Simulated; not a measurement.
Band offset of ZnSe/ZnTe (001) on InP by the potential line-up, from a (001) superlattice of 6 double layers of ZnSe and 6 of ZnTe (both in the zinc blende type), in-plane lattice that of InP; the cell holds Zn12Se6Te6. Offsets are the edge of ZnTe less that of ZnSe.

These are PBE (plane waves to 420 eV, PAW) values and carry that method's errors. Scalar-relativistic, without spin–orbit coupling; with elements this heavy it can move edges by tenths of an eV. Its k-point mesh 6×6×1, Fermi–Dirac width 0.01 eV.

```json
[
 {"quantity (eV)": "valence edge over the bulk's mean potential (PBE)", "ZnSe": "1.286", "ZnTe": "0.983"},
 {"quantity (eV)": "conduction edge over the same (PBE)", "ZnSe": "2.127", "ZnTe": "2.094"}
]
```

In the superlattice the mean electrostatic potential energy in ZnTe lies +0.827 eV against that in ZnSe (PBE).

Q: Work out the offsets and the type of alignment.

A: Valence: 0.983 − (1.286) + (+0.827) = +0.524 eV. Conduction: 2.094 − (2.127) + (+0.827) = +0.794 eV. The junction is type II (staggered).
